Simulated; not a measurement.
Step 2 of the relaxation of Ti vacancy + H interstitial in hcp Ti, charge 0: positions (Å) and forces (eV/Å). Level of theory: PBE, PAW (plane waves to 420 eV). 4×4×4 shifted k-points, no spin polarisation. The relaxation began with Ti on host sites and H off the vacancy's centre, which leaves the cell without symmetry (P1). Other starts of this defect can end lower.

```
48
Lattice="8.8159 0.0000 0.0000 0.0000 10.1797 0.0000 0.0000 0.0000 9.3031" Properties=species:S:1:pos:R:3:forces:R:3 pbc="T T T"
Ti    -0.0322     3.3730     3.4584   -0.0443    0.0033    0.0427
Ti     1.4381     0.8277     3.4546   -0.0140   -0.0581    0.0329
Ti     1.4819     4.1992     1.1637   -0.0762    0.1533   -0.0258
Ti    -0.0012     1.6938     5.8136   -0.0190   -0.0143   -0.0135
Ti     0.0023     3.3775     8.1407    0.0174   -0.0080    0.0078
Ti     1.4605     0.8558     8.1414    0.0020   -0.0025    0.0035
Ti     1.4462     4.2256     5.8086   -0.0227    0.0049   -0.0212
Ti     0.0019     6.7828     1.1581   -0.0063   -0.0608   -0.0091
Ti    -0.0001     8.4767     3.5123   -0.0034   -0.0256   -0.0493
Ti     1.4642     5.9108     3.4831   -0.0194    0.0648    0.0149
Ti     1.4080     9.3084     1.1549    0.1289   -0.0131    0.0126
Ti    -0.0023     6.7897     5.8135   -0.0086   -0.0388    0.0060
Ti    -0.0012     8.4795     8.1212   -0.0163   -0.0198    0.0293
Ti     1.4677     5.9111     8.1388    0.0094    0.0153   -0.0221
Ti     1.4693     9.3474     5.8190    0.0461    0.0240   -0.0112
Ti     2.9155     1.7345     1.1625    0.0685   -0.1325   -0.0217
Ti     2.9638     3.4195     3.4934   -0.1290   -0.0834   -0.0937
Ti     4.4035     0.8571     3.4712    0.0188   -0.0269    0.0354
Ti     4.4108     4.2333     1.1527   -0.0056    0.0083   -0.0218
Ti     2.9223     1.6843     5.8090    0.0393   -0.0180   -0.0222
Ti     2.9359     3.4015     8.1148   -0.0468   -0.0367    0.0297
Ti     4.4064     0.8579     8.1471   -0.0090    0.0156   -0.0526
Ti     4.4057     4.2414     5.8174   -0.0108    0.0689    0.0242
Ti     2.9310     6.7785     1.1598    0.0308   -0.0417    0.0080
Ti     2.9266     8.4950     3.4827   -0.0173    0.0049   -0.0152
Ti     4.4053     5.9469     3.4985    0.0165    0.0131   -0.0107
Ti     4.4067     9.3476     1.1572    0.0076    0.0472   -0.0129
Ti     2.9309     6.7925     5.8125   -0.0486   -0.0001   -0.0147
Ti     2.9293     8.4876     8.1502   -0.0071    0.0000    0.0159
Ti     4.4075     5.9612     8.1363    0.0172    0.0284    0.0162
Ti     4.4054     9.3254     5.8112    0.0041   -0.0407    0.0003
Ti     5.8865     1.7583     1.1550   -0.0656   -0.1279    0.0086
Ti     5.8722     3.4017     3.5216   -0.0029    0.0150   -0.0281
Ti     7.3517     0.8525     3.4749   -0.0335   -0.0283   -0.0364
Ti     7.2977     4.1958     1.1551    0.0622    0.1146    0.0117
Ti     5.8911     1.6824     5.8115   -0.0420   -0.0446   -0.0100
Ti     5.8857     3.3962     8.1200   -0.0229   -0.0115    0.0138
Ti     7.3575     0.8534     8.1460    0.0205   -0.0084    0.0380
Ti     7.3647     4.2301     5.8201    0.0388    0.0256   -0.0168
Ti     5.8819     6.7837     1.1635   -0.0621    0.0044   -0.0085
Ti     5.8865     8.4931     3.4790   -0.0118   -0.0078    0.0019
Ti     7.3460     5.9088     3.4874    0.0132    0.0103    0.0177
Ti     7.4031     9.3179     1.1593   -0.1271    0.0063    0.0016
Ti     5.8845     6.7901     5.8142    0.0419   -0.0065   -0.0117
Ti     5.8880     8.4921     8.1481    0.0159    0.0053   -0.0006
Ti     7.3416     5.9171     8.1483   -0.0004    0.0255   -0.0041
Ti     7.3436     9.3508     5.8114   -0.0407    0.0218   -0.0062
H      1.2284     2.4029     2.1716    0.3143    0.1750    0.1672
```

The cell's energy here lies 0.17 eV above the relaxed end, reached after 6 steps.
